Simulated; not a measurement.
Si₂N₂O (Cmc2_1), PBEsol, rigid bands run with an electronic-structure code. Band gap 4.94 eV, N_c = 8.29e18 cm⁻³ and N_v = 1.32e20 cm⁻³ at 300 K, conductivity masses along x (a = (4.46, -2.76, 0.00) Å; b = (4.46, 2.76, 0.00) Å; c = (0.00, 0.00, 4.87) Å) of 0.440 mₑ (electrons) and 2.57 mₑ (holes). Take k_BT = 0.02585 eV.

What thermal injection velocity √(2k_BT/πm) limits a ballistic channel along the direction named?

8.11e6 cm/s for electrons and 3.36e6 cm/s for holes, a ratio of √(m_h/m_e) = 2.42, for dilute carriers.

Find the intrinsic carrier density and the intrinsic Fermi level.

n_i = √(N_c N_v) exp(−E_g/2k_BT) = 3.31e19 × exp(−95.54) = 1.1e-22 cm⁻³. The level lies (k_BT/2) ln(N_v/N_c) = 36 meV from mid-gap (positive towards the conduction band). Each 0.1 eV added to the gap lowers n_i by a factor of 6.9.

A film of it is 2 nm thick, with its normal along the direction named. Estimate the confinement energies in an infinite well.

ħ²π²/(2m t²) = 0.376 eV·nm²/(m/mₑ × t²) gives 214 meV for electrons and 36.6 meV for holes, so the gap would widen to about 5.19 eV. Finite barriers and nonparabolic bands lower this, and with several valleys or bands the heaviest mass along the normal sets the lowest level, not this average.

Rigid bands with the computed gap; masses take one relaxation time for all states. Spin-orbit coupling is left out; where it splits the top of the valence band, N_v and the p-type Seebeck coefficient come out somewhat high without it.

Formula and space group known from diffraction (Crystallography Open Database), not checked to be the room-temperature form: Si2N2O (Cmc2_1).
